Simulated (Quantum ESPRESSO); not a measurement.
A working Quantum ESPRESSO input for Li3Cr2Fe2O8 (P1, 15 atoms in the cell) (DFT, PBEsol, plane waves, GBRV 1.5 ultrasoft (PBESOL) pseudopotentials):

```fortran
&CONTROL
 calculation = 'scf'
 prefix = 'pwscf'
 outdir = './tmp'
 pseudo_dir = './'
 tprnfor = .true.
 tstress = .true.
/
&SYSTEM
 ibrav = 0
 nat = 15
 ntyp = 4
 ecutwfc = 50
 ecutrho = 400
 occupations = 'smearing'
 smearing = 'gauss'
 degauss = 0.0036749
 nspin = 2
 starting_magnetization(2) = 0.214
 starting_magnetization(3) = 0.250
/
&ELECTRONS
 conv_thr = 1.0d-10
 mixing_beta = 0.5
/
ATOMIC_SPECIES
Li     6.9400  li_pbesol_v1.4.uspp.F.UPF
Cr    51.9961  cr_pbesol_v1.5.uspp.F.UPF
Fe    55.8450  fe_pbesol_v1.5.uspp.F.UPF
O     15.9990  o_pbesol_v1.2.uspp.F.UPF
ATOMIC_POSITIONS {crystal}
Li    0.00281200    0.49745000    0.00119700
Li    0.49537800   -0.01476800   -0.01981600
Li    0.50082100    0.49223100    0.48940500
Cr    0.00371500   -0.02206200    0.48900000
Cr   -0.00531100    0.00832000    0.00050600
Fe    0.01097200    0.50698300    0.50398200
Fe    0.49835100   -0.00322300    0.49879300
O     0.22400000    0.77590100    0.74296800
O     0.79071200    0.22814800    0.26711200
O     0.22549100    0.78858900    0.27049000
O     0.76916200    0.21501400    0.73971400
O     0.21385100    0.23885400    0.71208200
O     0.77581700    0.77553200    0.28565700
O     0.23713300    0.25291400    0.26930800
O     0.75709800    0.76011800    0.74960300
K_POINTS {automatic}
3 3 3  1 1 1
CELL_PARAMETERS {angstrom}
   5.15200500    -2.98178000     0.00000000
   5.15200500     2.98178000     0.00000000
  -3.41151200     0.00000000     4.87165600
```

The run converged in 32 iterations: free energy E − TS -15685.0474 eV; Fermi level (on the code's own zero) 8.68 eV; pressure -8.83 GPa; largest force (vector length) 2.422 eV/Å; size of the cell's spin moment 14.00 μB. Each of these slips is then made, one at a time:

(1)
positions typed to 3 decimals

(2)
```diff
- degauss = 0.0036749
+ degauss = 0.1
```

Task: Predict the outcome of each change.

Result: 
(1) Coarser rounding of the positions, harmless here, since the displaced cell (P1) has no symmetry to lose. The run converged in 33 iterations, and against the sound input the free energy is nearly the same (within 1 meV/atom), the pressure moves little (-8.83 to -8.80 GPa), the largest force hardly changes (2.422 to 2.417 eV/Å) and the size of the net moment stays at 0.93 μB/atom.

(2) A smearing width that is far too large. The run converged in 55 iterations without an error; against the sound input the free energy goes down by 243 meV/atom, the pressure goes from -8.83 to -12.71 GPa, the largest force goes from 2.422 to 1.969 eV/Å and the size of the net moment goes from 0.93 to 0.56 μB/atom.

The starting cell comes from a database of computed structures (which also holds hypothetical and non-ambient phases and stackings), without a prior relaxation at this level. Its atoms were displaced at random from the sites of space group no. 12. The magnetic order is the one reached from the typed start; others were not searched systematically. In the base run, with a pressure of about -9 GPa the cell is away from its equilibrium volume at this level. In the base run, forces exceed 1 eV/Å. Without a gap this mesh is coarse (it stands for a supercell whose shortest vector is 18 Å).

Left out of this page: 4 runs of the series outside the window shown, repeating another row's setting, or not comparable.
